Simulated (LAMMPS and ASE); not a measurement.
Interatomic potentials scored against PBE on 5 thermal frames of Pd (fcc), 32 atoms, from DFT MD at 1140 K and 0 GPa (started from the crystal; by its diffusion the run was solid).

Reference: DFT, PBE, plane waves, the unnamed code's default PAW set, run with the unnamed code on a 2x2x2 k-point mesh shifted by half a step, whose own sampling error enters the misses; rms force 0.83 eV/Å, static pressure -0.3 GPa, which carries the basis error of a finite cutoff. Potentials ran in LAMMPS and ASE. The MPtrj networks were trained on PBE and PBE+U, and their training set holds relaxations of crystals, many of these compositions among them. Potentials trained on another functional, or fitted to measurement, also carry the gap between that and the reference.

- CHGNet r2SCAN: CHGNet transfer-learned on r2SCAN data
- MEAM library.meam-Pd: classical MD, LAMMPS pair style meam, file library.meam (library.meam-Pd)
- EAM-type universal-3 set of Foiles, Baskes and Daw: classical MD, LAMMPS pair style eam, the elements' _u3.eam files (universal-3 set of Foiles, Baskes and Daw)
- CHGNet 0.3.0: CHGNet 0.3.0, trained on MPtrj (PBE and PBE+U)
- SevenNet-0: SevenNet-0, trained on MPtrj
- fitted Lennard-Jones: Lennard-Jones 12-6 pair potential, with sigma and epsilon fitted to these very forces
- EMT: effective-medium theory as shipped with ASE
- SevenNet-l3i5: SevenNet-l3i5, trained on MPtrj

Q: Which of these can stand in for the reference forces here, and which do worse than predicting no force at all?

A: Best of all: SevenNet-l3i5, 14 % of the rms force. Best of those that run as cheap classical or fitted potentials: fitted Lennard-Jones, 15 %. Within 20 %: fitted Lennard-Jones, SevenNet-l3i5. Worse than zero force: MEAM library.meam-Pd. All, as per cent of the rms force: SevenNet-l3i5 14, fitted Lennard-Jones 15, CHGNet 0.3.0 24, SevenNet-0 25, EMT 33, EAM-type universal-3 set of Foiles, Baskes and Daw 37, CHGNet r2SCAN 68, MEAM library.meam-Pd 125.

Caution: the potential MEAM library.meam-Pd is a first-neighbour MEAM set with a 4 Å cutoff, used here without a parameter file and away from the static properties it was fitted to.
